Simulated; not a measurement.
Amorphous silicon nitride (Si30N40), 70 atoms at 3.07 g/cm³, one PBE-relaxed geometry, zone centre. Methods: PBE, scalar-relativistic without spin-orbit coupling; r2SCAN, scalar-relativistic without spin-orbit coupling. Plane waves to 420 eV (r2SCAN 500 eV). At PBE the levels at the filled edge of the gap are localised (band-tail or defect states), and the nearest spread-out levels lie 2.8 eV apart at the zone centre. The higher rungs were started with moments on some atoms, which died out.

The cell was made by melting and quenching with the CHGNet potential and then relaxed with DFT. N atoms were pushed apart under 1.9 Å during the dynamics, to hinder bonds among them. The hot cell started wider than the set density and was brought back towards it in steps. It is the lowest in DFT energy of 2 quenches. It is a model cell: composition and starting density were chosen by hand, and all elements were melted together. No dispersion term was used. Its density started from a set value of 3.08 and ended at 3.07 g/cm³. The simulated quench (nominally 300 K/ps over its main leg) is rapid and tends to freeze in more defects than a deposited or slowly cooled glass has. A cell of this size samples the disorder only roughly. Volume and shape were free in the relaxation. On a 2×2×2 Γ-centred mesh force components of up to 0.19 eV/Å stay, since the relaxation ran on the zone centre alone.

The relaxation ran on the zone centre alone. At PBE the level gap is 2.23 eV on a 2×2×2 Γ-centred mesh, and the spacing at the zone centre alone 2.23 eV.

### Question
What zone-centre spacing does r2SCAN give, roughly?

### Answer
2.68 eV (+0.44 eV against PBE).

The highest filled and the lowest empty state spread over these numbers of atoms (participation numbers): PBE: 3.4 and 16.6; r2SCAN: 3.2 and 16.4.
